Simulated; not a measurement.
Data:

End structure of O on the 1x1 (101) surface of tetragonal ZrO2 (a metastable polymorph) (cut with top plane O), one in a 2x1 cell, started at the site 'over Zr at depth 1.0 Å':

```yaml
crystal:
  lattice:
    - [7.24210, 0.00000, 0.00000]
    - [0.00000, 6.40475, 0.00000]
    - [0.00000, 0.00000, 27.00000]
  atoms:
    - { symbol: O, position: [0.25000, 0.49467, 0.35904] }
    - { symbol: O, position: [0.75000, 0.49467, 0.35904] }
    - { symbol: O, position: [0.00000, 0.06303, 0.36570] }
    - { symbol: O, position: [0.50000, 0.06303, 0.36570] }
    - { symbol: Zr, position: [0.00000, 0.67594, 0.39502] }
    - { symbol: Zr, position: [0.50000, 0.67594, 0.39502] }
    - { symbol: Zr, position: [0.25000, 0.20095, 0.38846] }
    - { symbol: Zr, position: [0.75000, 0.20095, 0.38846] }
    - { symbol: O, position: [0.25000, 0.82368, 0.41356] }
    - { symbol: O, position: [0.75000, 0.82368, 0.41356] }
    - { symbol: O, position: [0.00000, 0.38992, 0.42596] }
    - { symbol: O, position: [0.50000, 0.38992, 0.42596] }
    - { symbol: O, position: [0.25000, 0.16448, 0.46710] }
    - { symbol: O, position: [0.75000, 0.16448, 0.46710] }
    - { symbol: O, position: [0.00000, 0.72735, 0.47622] }
    - { symbol: O, position: [0.50000, 0.72735, 0.47622] }
    - { symbol: Zr, position: [0.00439, 0.35672, 0.50238] }
    - { symbol: Zr, position: [0.49561, 0.35672, 0.50238] }
    - { symbol: Zr, position: [0.25000, 0.86558, 0.49836] }
    - { symbol: Zr, position: [0.75000, 0.87240, 0.49692] }
    - { symbol: O, position: [0.25000, 0.50190, 0.51959] }
    - { symbol: O, position: [0.75000, 0.49180, 0.52484] }
    - { symbol: O, position: [0.00122, 0.05992, 0.53306] }
    - { symbol: O, position: [0.49878, 0.05992, 0.53306] }
    - { symbol: O, position: [0.25000, 0.83049, 0.57606] }
    - { symbol: O, position: [0.75000, 0.83364, 0.57475] }
    - { symbol: O, position: [0.00531, 0.40218, 0.58706] }
    - { symbol: O, position: [0.49469, 0.40218, 0.58706] }
    - { symbol: Zr, position: [0.00097, 0.03431, 0.61027] }
    - { symbol: Zr, position: [0.49903, 0.03431, 0.61027] }
    - { symbol: Zr, position: [0.25000, 0.54496, 0.61153] }
    - { symbol: Zr, position: [0.75000, 0.53794, 0.60486] }
    - { symbol: O, position: [0.25000, 0.16288, 0.63404] }
    - { symbol: O, position: [0.75000, 0.17812, 0.63169] }
    - { symbol: O, position: [0.98379, 0.73959, 0.64188] }
    - { symbol: O, position: [0.51621, 0.73959, 0.64188] }
    - { symbol: O, position: [0.25000, 0.61034, 0.68573] }
```

Slab: 37 atoms, 7.6 Å thick at the start under the adsorbate (thin: gaps and levels are the slab's own); k 3x3x1, smearing 0.01 eV, dipole-corrected; single point; on the structure that PBE left under its start's symmetry; spin-polarised, ending with about 2.0 μB a cell; orders that need a larger cell were not tried, no spin-orbit, no U, no dispersion correction. The program's check for a lower electronic state was not made.

A negative adsorption energy means that the adsorbate is more stable on the surface than in its reference.

Problem. Estimate the change of the step from the bottom to the top vacuum level, against the clean slab that r2SCAN, at the PBE geometry and the start's symmetry returns for this input.

Solution. 0.55 eV

Problem. Give the adsorption energy against ½ O2(g) at the same level at the level r2SCAN, at the PBE geometry and the start's symmetry.

Solution. 1.62 eV
